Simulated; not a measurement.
Where the default PAW files enter, the runs use the earlier of the program's two default sets.

By LDA and PBEsol, the system below comes out a metal.

Data:

```yaml
crystal:
  lattice:
    - [3.32130, 0.00000, 0.00000]
    - [0.00000, 5.56978, 0.00000]
    - [0.00000, 0.00000, 5.14154]
  atoms:
    - { symbol: Si, position: [0.25000, 0.41768, 0.82109] }
    - { symbol: Si, position: [0.75000, 0.58232, 0.17891] }
    - { symbol: Si, position: [0.75000, 0.91768, 0.67891] }
    - { symbol: Si, position: [0.25000, 0.08232, 0.32109] }
    - { symbol: Ni, position: [0.75000, 0.31148, 0.50795] }
    - { symbol: Ni, position: [0.25000, 0.68852, 0.49205] }
    - { symbol: Ni, position: [0.25000, 0.81148, 0.99205] }
    - { symbol: Ni, position: [0.75000, 0.18852, 0.00795] }
```

Space group of this cell: Pnma. The cell is taken as given; by PBEsol its mean pressure is -1.0 GPa.

The current runs along the normal of the first two printed vectors. All runs by the program, plane waves and PAW, without spin-orbit coupling; the base is PBEsol.

| run | mean pressure (GPa) | G/A, both spins (10¹⁵ S/m²) |
|---|---|---|
| base | -1.0 | 0.66 |
| all lengths scaled by 0.98 | 12.1 | 0.68 |
| all lengths scaled by 1.02 | -10.8 | 0.65 |
| lda in place of pbesol | -5.9 | 0.66 |
| lengths across the current scaled by 0.98, ions clamped | 7.3 | ___ |
| lengths across the current scaled by 1.02, ions clamped | -7.8 | 0.65 |
| lengths along the current scaled by 0.97, ions clamped | 5.4 | 0.67 |
| lengths along the current scaled by 1.03, ions clamped | -6.3 | 0.67 |

Task: Fill in the missing entries.

Result: 
- lengths across the current scaled by 0.98, ions clamped, G/A, both spins (10¹⁵ S/m²): 0.69
